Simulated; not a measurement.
BeS: biaxial strain +3.00 %, plane normal [001], relaxed out of plane

The reference is BeS in the zinc blende structure (space group F-43m, No. 216; a = 4.869 Å). Axes: x, y, z lie along the cube axes.

It is then changed as follows: tensile biaxial strain of 3.00 % in the plane normal to [001], as in epitaxy on a mismatched substrate; the out-of-plane cell vector and the atoms relax.

Calculations: r2SCAN/PAW, scalar-relativistic without spin-orbit coupling. Settings: 12×12×12 k-points, 0.05 eV Fermi–Dirac smearing.

```json
[
 {"quantity": "volume per atom", "base": "14.43 Å³", "changed": "14.94 Å³", "shift": "+0.51 Å³"},
 {"quantity": "space group", "base": "F-43m (No. 216)", "changed": "I-4m2 (No. 119)", "shift": "–"},
 {"quantity": "shortest interatomic distance", "base": "2.108 Å", "changed": "2.134 Å", "shift": "+0.026 Å"},
 {"quantity": "energy relative to the base (free energy F)", "base": "0 meV/atom", "changed": "+14 meV/atom", "shift": "+14 meV/atom"},
 {"quantity": "pressure (mean of the normal stresses, compression positive)", "base": "0.00 GPa", "changed": "-3.21 GPa", "shift": "-3.21 GPa"},
 {"quantity": "band gap", "base": "3.59 eV", "changed": "3.24 eV", "shift": "-0.35 eV"},
 {"quantity": "gap character", "base": "–", "changed": "indirect, Γ → M", "shift": "–"},
 {"quantity": "smallest direct gap", "base": "6.22 eV", "changed": "6.04 eV", "shift": "-0.185 eV"},
 {"quantity": "electron mass", "base": "0.79 mₑ along k, 0.29 mₑ across (at X)", "changed": "0.74 mₑ along k, 0.31 mₑ across (at M)", "shift": "–"},
 {"quantity": "hole mass", "base": "–", "changed": "0.34 mₑ out of plane, 0.56 mₑ in plane (at Γ)", "shift": "–"},
 {"quantity": "valence-band top at Γ (three highest levels, from the VBM)", "base": "0.00, 0.00, 0.00 eV", "changed": "0.00, -0.26, -0.26 eV", "shift": "–"},
 {"quantity": "out-of-plane strain", "base": "–", "changed": "-2.40 %", "shift": "–"},
 {"quantity": "ratio −ε⊥/ε∥", "base": "–", "changed": "0.80", "shift": "–"},
 {"quantity": "mean in-plane stress (compression positive)", "base": "–", "changed": "-4.8 GPa", "shift": "–"}
]
```

Effective masses come from finite differences of ±0.01 Å⁻¹. Along k means along the line from Γ to the band edge. Whether these cells are dynamically stable was not tested. Labels are those of the standard path for the cell's own space group.
